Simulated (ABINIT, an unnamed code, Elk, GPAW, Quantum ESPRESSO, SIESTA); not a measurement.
## One structure in several programs: BaCd2P2 (P-3m1, 5 atoms in the cell)

Self-consistent single point.

```yaml
crystal:
  lattice:
    - [4.39505, 0.00000, 0.00000]
    - [-2.19752, 3.80622, 0.00000]
    - [0.00000, 0.00000, 7.54251]
  atoms:
    - { symbol: Ba, position: [0.00000, 0.00000, 0.00000] }
    - { symbol: Cd, position: [0.66667, 0.33333, 0.36969] }
    - { symbol: Cd, position: [0.33333, 0.66667, 0.63031] }
    - { symbol: P, position: [0.66667, 0.33333, 0.73157] }
    - { symbol: P, position: [0.33333, 0.66667, 0.26843] }
```

Shared settings, as the unnamed code writes them: kpoints.mp_grid.grid = 3 3 2; scf.occupations.method = fermi_dirac; scf.occupations.width = 0.01 eV. Potentials and cutoffs stand in the table.

```
code                                                                                                                                 model  pressure (GPa)  largest force (eV/Å)  gap on the mesh (eV)       cutoff
----------------  ------------------------------------------------------------------------------------------------------------------------  --------------  --------------------  --------------------  -----------
Quantum ESPRESSO                                                                       LDA (PZ), GBRV 1.5 ultrasoft (LDA) pseudopotentials           -2.92                 0.289                 0.508        40 Ry
ABINIT                                                                                                  LDA (PW92), PAW (JTH v2.0 LDA PAW)           -2.71                 0.220                 0.483        21 Ha
Elk                                                    LDA (PW92), all-electron FP-LAPW, Elk's shipped species files, default APW+lo basis               –                     –                 0.536      default
GPAW                                                                         LDA (Perdew-Wang 92), GPAW PAW datasets LDA (gpaw-data 1.0.1)           -2.89                 0.206                 0.493       600 eV
SIESTA            LDA PW92, numerical atomic orbitals DZP, PseudoDojo LDA standard norm-conserving potentials (rewritten from UPF to PSML)           -3.54                 0.422                 0.551  grid 300 Ry
unnamed                                                                                                LDA (PW92), PAW files made with PBE           -3.06                 0.275                 0.542      default
```

Size of the force on each atom (eV/Å): Sizes of forces hide their directions.

| code | Ba1 | Cd2 | Cd3 | P4 | P5 |
|---|---|---|---|---|---|
| Quantum ESPRESSO | 0.000 | 0.016 | 0.016 | 0.289 | 0.289 |
| ABINIT | 0.000 | 0.029 | 0.029 | 0.220 | 0.220 |
| GPAW | 0.000 | 0.033 | 0.033 | 0.206 | 0.206 |
| SIESTA | 0.000 | 0.422 | 0.422 | 0.008 | 0.008 |
| unnamed code | 0.000 | 0.024 | 0.024 | 0.275 | 0.275 |

A dash marks a value that a program does not give, or that is left out as unsure.

Gaps are read on the mesh.

The spread over the programs that give each value: pressure within 0.83 GPa; largest force within 0.216 eV/Å; gap on the mesh within 0.068 eV.

SIESTA uses small atom-centred bases, whose incompleteness enters pressures, forces and empty levels differently from a plane-wave cutoff. Elk treats all electrons, but the usual bases taken here (sphere radii, linearisation, local orbitals, empty states) were not tested for convergence, so the values are no reference for the others. The unnamed code's pressure is given at a fixed set of plane waves, as the other plane-wave codes print theirs. The same LDA comes in different parametrisations, which differ slightly. In the force vectors, SIESTA (by 0.395) lies more than 0.08 eV/Å from the median of the plane-wave programs.

On the base mesh (5 5 3) the same programs gave: the unnamed code pressure -3.06 GPa, gap on the mesh 0.614 eV; Quantum ESPRESSO pressure -2.92 GPa, gap on the mesh 0.583 eV; ABINIT pressure -2.74 GPa, gap on the mesh 0.562 eV; GPAW pressure -2.91 GPa, gap on the mesh 0.572 eV; Elk gap on the mesh 0.609 eV; SIESTA pressure -3.54 GPa, gap on the mesh 0.594 eV.

The largest force falls far more: on the base mesh it is 0.037 eV/Å in the unnamed code, 0.047 eV/Å in Quantum ESPRESSO and 0.014 eV/Å in ABINIT. Most of the force that these three give in the table thus comes from the coarse 3 3 2 mesh, not from the structure. The gaps also shift with the mesh, so the table only compares the programs at equal settings.

The starting cell comes from a database of computed structures (which also holds hypothetical and non-ambient phases and stackings), without a prior relaxation at this level. Its lattice was rescaled by a random factor within 2.5 % of one.

Left out of this page: CP2K (on another mesh).

Keys are those of the unnamed code.
